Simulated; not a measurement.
MgTe in the zinc blende type, held in plane at the (111) lattices named and relaxed along the normal. Left out are strains over 5 % and unequal in-plane strains.

Levels used, each named beside its values: PBE (plane waves to 420 eV, PAW); PBE with spin-orbit coupling (plane waves to 420 eV, PAW); HSE06 (plane waves to 420 eV, PAW); HSE06 with spin-orbit coupling (plane waves to 420 eV, PAW). Geometries and values that name no level are of the first. Values not marked SOC have no spin–orbit coupling. HSE06 ran on meshes of its own (6×6×2); its edges and gaps are taken over the mesh and over extra points off it, mostly where PBE has its edges.

```tsv
in-plane lattice of	in-plane strain (%)	strain along the normal (%)
CdSe	-4.820	3.81
HgSe	-3.830	3.01
CdTe	1.690	withheld
InSb	1.940	-1.53
HgTe	2.170	-1.70
```

Task: Fit y = a + b x to the rows shown by least squares, with x the second column and y the third, and predict the withheld row.

Result: The fit gives a = 0.003 and b = -0.788, with a root-mean-square miss of 0.008 on the rows shown. At x = 1.690 it predicts -1.33; the run gives -1.34, a miss of +0.01.
